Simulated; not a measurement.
Computed paths: interstitial Ag in beta Ga2O3, charge state +1

Consider interstitial Ag in beta Ga2O3, charge state +1. Computed with PBE, PAW (plane waves to 420 eV).

120-site cell at the relaxed PBE lattice, the Γ point alone, smearing 0.01 eV, spin-restricted, no finite-size correction. Energies are static. The charge state is imposed; whether it is stable for some Fermi level was not computed. Sites that were not tried may lie lower.

Barriers: single points on a 2×2×2 k-point mesh shifted by half a step at the bands' geometries (they differ from the bands' own by up to 0.05 eV, and are uncertain by about as much).

| Route | Start site over the lowest site run (eV) | Hop (Å) | Forward barrier (eV) | Backward barrier (eV) | Neighbours at the start | Neighbours at the saddle | Saddle order | Forward, on the band's own sampling (eV) |
|---|---|---|---|---|---|---|---|---|
| several atoms move together, Ag the farthest | 0.00 | 1.56 | 0.15 | 0.15 | 2 Ga at 2.55; 2 O at 2.02 Å | Ga at 2.54, 2 Ga at 2.63; O at 2.05, 2 O at 2.23, O at 2.64 Å | not checked, on a symmetry element | 0.20 |

Paths come from nudged elastic bands with a climbing image.  A band can be held on a symmetry element, so unchecked saddle points there may be too high.
